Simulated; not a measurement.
free sheet of monolayer InSe: In18Se18, 4 atomic planes, area 130 Å², cell height 18.4 Å with vacuum; both faces free, started from the relaxed sheet, in-plane cell fixed at 1.000 times the relaxed lattice. Computed with PBE, large-core Se (plane waves, PAW). Mean temperature 291 K, 12.0 ps sampled after 6.0 ps of Langevin dynamics; k-points: 2x2x1 mesh shifted by half a step in the plane; no spin polarisation or spin-orbit coupling.

A denser in-plane k-mesh moves the forces of one frame by 0.00 eV/Å rms. Bonds are counted up to In-In 3.46 Å, In-Se 3.35 Å; heights count from the centre of mass.

```csv
plane (from the bottom),atoms,start height (Å),mean height (Å),spread of site heights (Å),"rms motion, normal (Å)","rms motion, in plane (Å)",in-plane shift from the start (Å),coordination
1,Se9,-2.69,-2.69,0.01,0.14,0.11,0.00,3.0
2,In9,-1.41,-1.42,0.00,0.15,0.12,0.00,4.0
3,In9,1.41,1.42,0.00,0.15,0.12,0.00,4.0
4,Se9,2.69,2.69,0.00,0.14,0.11,0.00,3.0
```
